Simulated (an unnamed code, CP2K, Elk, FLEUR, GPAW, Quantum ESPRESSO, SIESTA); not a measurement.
**LiF (P1, 2 atoms in the cell) computed with different codes at matched settings**

Self-consistent single point, at a second geometry (atoms moved at random). First geometry:

```
LiF
1.0
    0.00000     2.01803     2.01803
    2.01803     0.00000     2.01803
    2.01803     2.01803     0.00000
Li F
1 1
Direct
  0.00000   0.00000   0.00000
  0.50000   0.50000   0.50000
```

Second geometry:
```yaml
crystal:
  lattice:
    - [0.00000, 2.01803, 2.01803]
    - [2.01803, 0.00000, 2.01803]
    - [2.01803, 2.01803, 0.00000]
  atoms:
    - { symbol: Li, position: [0.99687, 0.00824, 0.99446] }
    - { symbol: F, position: [0.50313, 0.49176, 0.50554] }
```

Shared settings, as the unnamed code writes them: kpoints.mp_grid.grid = 9 9 9; scf.occupations.method = fixed. Potentials and cutoffs stand in the table.

```tsv
code	model	ΔF from the first geometry (meV/atom)	largest force (eV/Å)	gap on the mesh (eV)	cutoff
Quantum ESPRESSO	PBE, SSSP 1.1.2 efficiency (PBE) pseudopotentials	0.7	0.066	9.008	40 Ry
Elk	PBE, all-electron FP-LAPW, Elk's shipped species files, default APW+lo basis	-0.2	–	9.006	rgkmax 7
FLEUR	PBE, all-electron FLAPW (FLEUR), scalar-relativistic valence	0.8	0.075	9.326	Kmax 4.5 1/bohr
GPAW	PBE, GPAW PAW datasets PBE (gpaw-data 1.0.1)	0.9	0.084	9.018	950 eV
unnamed code	PBE, PAW files	0.7	0.064	9.038	420 eV
CP2K	PBE, GPW, DZVP-MOLOPT-SR-GTH basis, GTH-PBE potentials (GTH_POTENTIALS)	0.3	–	8.999	grid 550 Ry
SIESTA	GGA PBE, numerical atomic orbitals TZP, PseudoDojo PBE standard norm-conserving potentials (rewritten from UPF to PSML)	0.7	0.076	8.983	grid 400 Ry
```

A dash marks a value that a program does not give, or that is left out as unsure.

Gaps are read on the mesh.

The spread over the programs that give each value: ΔF from the first geometry within 1.1 meV/atom; largest force within 0.020 eV/Å; gap on the mesh within 0.343 eV.

CP2K and SIESTA use small atom-centred bases, whose incompleteness enters pressures, forces and empty levels differently from a plane-wave cutoff. Elk and FLEUR treat all electrons, but the usual bases taken here (sphere radii, linearisation, local orbitals, empty states) were not tested for convergence, so the values are no reference for the others. In the pressure, CP2K (by 1.27) and SIESTA (by 2.54) lie more than 1 GPa from the median of the plane-wave programs. In the gap, FLEUR (by 0.308) lies more than 0.12 eV from the median of the plane-wave programs.

The starting cell comes from a database of computed structures (which also holds hypothetical and non-ambient phases and stackings), without a prior relaxation at this level. Its lattice was rescaled by a random factor within 2.5 % of one. For this run, on top of that: atoms moved at random.

Left out of this page: ABINIT (with a known weakness of the program).

Keys are those of the unnamed code.
